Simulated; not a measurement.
**Input and output of a self-consistent single point for Cl2 (P1, 4 atoms in the cell) (unnamed code)**

Computed with PBE0, PAW files made with PBE (plane waves; the unnamed code).

Input:

Unnamed-code input:
```yaml
crystal:
  lattice:
    - [3.264205, -2.057470, 0.000000]
    - [3.264205, 2.057470, 0.000000]
    - [0.000000, 0.000000, 8.402400]
  atoms:
    - { symbol: Cl, position: [0.911151, 0.089370, 0.614531] }
    - { symbol: Cl, position: [0.103824, 0.906728, 0.393599] }
    - { symbol: Cl, position: [0.585447, 0.406633, 0.097271] }
    - { symbol: Cl, position: [0.399578, 0.597269, 0.894598] }
basis:
  ecutwfc: 30.9 Ry
kpoints:
  mp_grid: { grid: [4, 4, 2] }
hamiltonian:
  xc: pbe0
  pseudopotentials: { paw: { folder: ./paw }, kind: paw }
scf:
  occupations: { method: gaussian, width: 0.0007 Ry }
output:
  forces: true
  eigenvalues: true
  stress: true
```

The program printed (abridged):

```
WARN output.stress: scf.convergence.dr2_threshold = 1e-7 eV (the SCF's general default) is looser than the 4e-10 eV advised for a printed stress (1e-10 eV for …
WARN output.stress: scf.exx.energy_threshold = 1e-6 eV is looser than the 4e-8 eV advised for a stress under a hybrid functional (1e-8 eV for each atom of the …
WARN dft: RAYON_NUM_THREADS=1 ignored (pool sized by the plan → 1); use --threads N
Pseudopotentials: kind: paw
Pseudopotential: Cl, paw, valence charge 7
Crystal: 4 atoms, lattice volume = 112.861 Å³
Basis set: ecut = 420.4159175005146 eV, 2221 PW (Γ), exchange–correlation on 54×54×120 points (8 copies of the dense FFT grid, shifted against one another)
Bands: 18, of which v1, the nominal top of the filled ones, is band 14 counted from 1 (13 counted from 0)
Symmetry: 1 space group operations
Space group: P1 (ITA 1), of the structure as read, at distance tolerance 4.8e-5 Å
k-points: 20 of 32 (time reversal used)
PAW frozen core: Cl, regenerated for the run's functional, and the local potential with it
Initial density: superposition of atomic densities (chi_scale 0.1, normalization cell)
Initial wavefunctions: pseudopotential atomic-orbital guess
Eigensolver: davidson
Functional: x = pbe(κ = 0.804, μ = 0.2195149727645171), c = pbe(β = 0.06672455060314922), warm-up for x = 0.75 pbe(κ = 0.804, μ = 0.2195149727645171) + 0.25 exact, c = pbe(β = 0.06672455060314922)
   [... inner SCF lines left out ...]
SCF 1 stopped early in 5 iterations: F = -4317.659649 eV  dr2 = 4.63e-4
Functional: x = 0.75 pbe(κ = 0.804, μ = 0.2195149727645171) + 0.25 exact, c = pbe(β = 0.06672455060314922)
Exchange kernel: α = 0.2500, full range, Wigner–Seitz truncation, v(0) = 8089.0990 eV·Å³, q-mesh 4×4×2, nearest image of the exchange supercell L = 15.43 Å, …
SCF 2 stopped early in 6 iterations: F = -4320.963212 eV  dr2 = 3.52e-6
hybrid outer 1: dexx = +1.604e-2 eV, tail = 2.45e-5 eV
Exchange kernel: α = 0.2500, full range, Wigner–Seitz truncation, v(0) = 8089.0990 eV·Å³, q-mesh 4×4×2, nearest image of the exchange supercell L = 15.43 Å, …
SCF 3 converged in 5 iterations: F = -4320.963100 eV  dr2 = 2.62e-9
hybrid outer 2: dexx = +7.127e-7 eV, tail = 1.36e-8 eV, Δε = 1.81e-3 eV (about 4.66e-5 eV left of the loop's levels), ΔF = 9.08e-3 eV/Å (tail 9.19e-4)
hybrid SCF converged: 2 outer / 11 inner (+5 warm-up), last move |dexx| = 7.13e-7 eV, tail = 1.36e-8 eV
Stability not checked (fock_operator)
Free energy (F): -4320.963101 eV
Frozen-core exchange: fock
Harris-Foulkes:  -4320.963101 eV  (|F-HF|=1.79e-9)
Internal energy: -4320.963101 eV  (E = F + TS)
E sigma→0 (E₀):  -4320.963101 eV
Fermi energy:    1.887267 eV
--- Per-component energies (eV) ---
  E_band       = -197.380514
  E_kinetic    = 610.237179
  E_local      = -1114.222916  (includes V_loc(G=0)·N_el)
  E_nonlocal   = 125.235560
  E_hartree    = 353.309218
  E_xc         = -329.766404
  E_vxc        = -357.668715  (∫ρ·V_xc dr)
  E_exx        = -71.902847  (= α·E_x^exact, valence–valence)
  E_paw        = -2665.119362  (= ΣΔE_a)
  E_vpaw       = -23.774066  (= ΣTr[D̂ρ^β])
  E_aug_tail   = 0.000434  (compensation charges beyond the density's cutoff)
  E_ewald      = -1228.316387
  E_core_change = -0.417575  (= ΣΔE_core)
  E_smearing   = -0.000000  (= −TS)
  E_closure    = -0.000001  (closes the sum)
  Σ components = -4320.963101   (vs F -4320.963101, Δ=0.00e0)
--- Forces (eV/Å), atoms counted from 1 ---
  atom   1  Cl     0.01520794    -0.06657049    -0.60499308
  atom   2  Cl    -0.01746998     0.08860671     0.50313913
  atom   3  Cl    -0.01869141    -1.31153679     2.78397096
  atom   4  Cl     0.02095484     1.28946242    -2.68214328
  max |Σ_I F_I| component: 3.82e-5 eV/Å
--- Stress (GPa, compression-positive) ---
        0.911916       0.035023      -0.034147
        0.035023       2.343251      -3.677220
       -0.034147      -3.677221       6.985251
  P = ⅓ Tr σ = 3.4135 GPa (34.135 kbar)
  The stress holds the Pulay correction. Without it, at fixed plane waves, as pw.x and ABINIT print it: P = 3.4008 GPa
--- Band table (eV; the first three rows and the last of 20) ---
  k-point 0: bands = ["-19.8566", "-18.5639", "-14.4709", "-13.5492", "-6.7046", "-5.0545", "-4.1280", "-3.8928", "-3.3467", "-3.1519", "-1.3038", "-0.6441", "-0.5734", "-0.4172", "4.1918", "5.9722", "7.9954", "8.2264"]
  k-point 1: bands = ["-19.8496", "-18.5836", "-14.1738", "-13.8791", "-6.1957", "-5.6740", "-3.9855", "-3.8902", "-3.3038", "-3.1568", "-1.0899", "-0.9400", "-0.6094", "-0.4487", "4.4443", "5.5350", "8.3536", "8.6995"]
  k-point 2: bands = ["-19.7817", "-18.4919", "-14.3197", "-13.6436", "-6.6073", "-5.4149", "-4.5259", "-4.0745", "-3.8682", "-3.3317", "-1.2749", "-0.9429", "-0.7206", "-0.5686", "4.4372", "5.8758", "9.0309", "9.4289"]
  k-point 19: bands = ["-19.6880", "-18.3974", "-14.0098", "-13.7289", "-6.0802", "-5.5894", "-5.2824", "-4.6151", "-4.2732", "-3.6301", "-1.5005", "-1.2667", "-1.2450", "-1.0838", "4.4749", "5.5935", "10.1211", "10.3303"]
```

The run converged, with 16 iterations in all over 3 SCF loops.

The starting cell comes from a database of computed structures (which also holds hypothetical and non-ambient phases and stackings), without a prior relaxation at this level. Its atoms were displaced at random from the sites of space group no. 64. The pressure of about 3 GPa belongs to this displaced geometry, in which a compressed Cl–Cl bond adds to it, so it doesn't show by itself whether the cell is away from its equilibrium volume. Forces in this geometry exceed 1 eV/Å. The unnamed code's pressure includes its estimate of the finite-basis (Pulay) stress.

Cost on one core of a shared machine: roughly 80 s.
